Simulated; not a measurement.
## Converging the plane-wave cutoff: SnO2 (Cmm2, 6 atoms in the cell)

```
SnO2
1.0
    4.72578     0.00000     0.00000
    0.00000     4.72578     0.00000
    0.00000     0.00000     3.18043
Sn O
2 4
Direct
  0.00000   0.00000   0.01572
  0.50000   0.50000   0.50000
  0.30700   0.30700   0.00000
  0.80700   0.19300   0.50000
  0.19300   0.80700   0.50000
  0.69300   0.69300   0.00000
```

Level of theory: PBE (plane waves, PAW).

Base settings: basis.ecutwfc = 420 eV; kpoints.mp_grid.grid = 5 5 8; hamiltonian.xc = pbe; hamiltonian.pseudopotentials = {kind: paw} (the program's default PAW files); scf.occupations.method = fermi_dirac; scf.occupations.width = 0.01 eV.

The second cell is the first with its lattice scaled by 0.98.

The mesh stays at the base's, so the ladder's end is converged at best in this setting alone.

The first pressure column holds the program's estimate of the finite-basis (Pulay) stress, which hides part of the cutoff error; the other is without it.

Only quantities that move along the ladder and can be compared are tabulated.

The count of work is k-points × plane waves × bands × iterations; it is no time. 

The starting cell has typed, rounded lattice constants, without a prior relaxation at this level. Its lattice was rescaled by up to half a per cent. One atom was moved a little off its site on purpose. In the base run, with a pressure of about 13 GPa the cell is away from its equilibrium volume at this level. In the base run, forces exceed 1 eV/Å.

```csv
basis.ecutwfc,free energy less the last step's (meV/atom),energy of the compressed cell less the first (meV/atom),pressure (GPa),pressure without the Pulay estimate (GPa),largest difference of a force vector from the last step's (eV/Å),count of work / last
145 eV,31877.81,-211.32,-4.48,-1214.42,1.619,0.079
170 eV,15345.96,135.40,44.32,-660.22,1.802,0.092
190 eV,8272.58,330.77,57.64,-387.90,0.414,0.11
210 eV,4444.70,188.26,32.48,-224.48,0.572,0.13
230 eV,2448.09,141.70,18.86,-129.73,0.500,0.14
250 eV,1377.07,102.58,13.59,-74.24,0.239,0.16
295 eV,376.01,94.05,14.20,-16.11,0.081,0.18
335 eV,108.27,92.28,13.17,2.82,0.048,0.19
380 eV,25.53,90.66,12.90,10.05,0.009,0.23
420 eV,6.89,90.65,12.93,12.07,0.002,0.27
460 eV,2.19,90.66,12.93,12.73,0.001,0.31
505 eV,1.30,90.60,12.92,12.89,0.001,0.35
565 eV,1.01,90.57,12.91,12.88,0.001,0.41
630 eV,0.70,90.55,12.91,12.89,0.000,0.49
735 eV,0.53,90.52,12.90,12.90,0.000,0.63
840 eV,0.32,90.51,12.90,12.88,0.000,0.76
1010 eV,0.00,90.49,12.90,12.89,0.000,1.0
```

Coarsest basis.ecutwfc that holds the energy of the compressed cell less the first within 2 meV/atom of the last step, with all finer ones: 335 eV, at 0.19 of the last step's count of work; the step before is off by 3.6 meV/atom.

Coarsest basis.ecutwfc that holds the free energy within 5 meV/atom of the last step, with all finer ones: 460 eV, at 0.31 of the last step's count of work; the step before is off by 6.9 meV/atom.

Coarsest basis.ecutwfc that holds the pressure within 0.05 GPa of the last step, with all finer ones: 380 eV, at 0.23 of the last step's count of work; the step before is off by 0.27 GPa.

The energy difference between the two cells stays within 1 meV/atom of the last step's from 380 eV on, the total only from 630 eV on: much of the error is common to both cells and cancels.

At the lowest cutoff the pressure without the Pulay estimate lies 1230 GPa under the last step's, the usual sign of Pulay stress in an incomplete plane-wave basis.

Keys are those of the program.
